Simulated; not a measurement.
Mg2Sn: response to strain and stress

Start from Mg2Sn (space group Fm-3m, No. 225).

```yaml
crystal:
  lattice:
    - [0.00000, 3.40806, 3.40806]
    - [3.40806, 0.00000, 3.40806]
    - [3.40806, 3.40806, 0.00000]
  atoms:
    - { symbol: Sn, position: [0.00000, 0.00000, 0.00000] }
    - { symbol: Mg, position: [0.25000, 0.25000, 0.25000] }
    - { symbol: Mg, position: [0.75000, 0.75000, 0.75000] }
```

Cartesian axes are those of the cell as printed.

Strains are applied to the cell and any free atomic positions relax; under biaxial strain the out-of-plane vector relaxes too; under stress the whole cell relaxes.

Level of theory: Kohn–Sham DFT with the PBE functional, run with PAW and 420 eV plane waves, scalar-relativistic without spin-orbit coupling.

Candidates:
(a) uniaxial stress, 0.5 GPa tension along x
(b) isotropic strain +0.59 %
(c) biaxial strain −2.47 %, plane normal [001], relaxed out of plane

Notes on the quantities. energy relative to the base: free energy F.

Q: Order them by energy relative to the base, lowest first.

A: (a) uniaxial stress, 0.5 GPa tension along x (+0.4 meV/atom), (b) isotropic strain +0.59 % (+1.0 meV/atom), (c) biaxial strain −2.47 %, plane normal [001], relaxed out of plane (+8.4 meV/atom)

Stability under load was not tested beyond the relaxation.
